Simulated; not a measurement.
Surface: wurtzite ZnO(10-10), 3x2 cell, 3 double layers, lowest double layer fixed; cell 9.8 x 10.5 Å; three cation sites carry F and three O sites H, as after HF; about 7 Å thick over the host's atoms, 24 atoms held. Computed with PBE-D3(BJ) (plane waves to 420 eV, PAW). Sampling: 2x2x1 k points. The slab states were run without spin polarisation. No Hubbard U. Slab thickness, cell and mesh are as stated and are not converged limits. Energies are static: no zero-point or thermal part. Each state was relaxed from one prepared geometry.

One SiH4 a cell is brought to wurtzite ZnO(10-10) with three F and three H. Relaxed result near the molecule:

| atom | x (Å) | y (Å) | z (Å) |
|---|---|---|---|
| O(0) | 9.786 | 1.871 | 7.616 |
| O(39) | 4.880 | -0.723 | 6.661 |
| O(48) | 6.498 | 1.989 | 7.525 |
| Zn(49) | 6.513 | 0.099 | 7.399 |
| O(63) | 8.099 | -0.708 | 6.613 |
| F(73) | 3.768 | 3.599 | 9.151 |
| H(75) | 3.417 | 2.524 | 8.420 |
| Si(a0) | 6.636 | 0.884 | 10.266 |
| H(a1) | 7.931 | 1.544 | 9.967 |
| H(a2) | 5.437 | 1.751 | 10.171 |
| H(a3) | 6.467 | -0.282 | 9.269 |
| H(a4) | 6.690 | 0.154 | 11.567 |

### Question
What is the adsorption energy against the free SiH4 and the slab before, and how much of it is dispersion?

### Answer
-0.55 eV (negative: bound); the D3 term gives -0.32 eV of it. Its closest contacts to the rest of the cell: H(a3)...Zn(49) 1.91 Å, H(a2)...F(73) 2.69 Å, H(a2)...H(75) 2.78 Å.
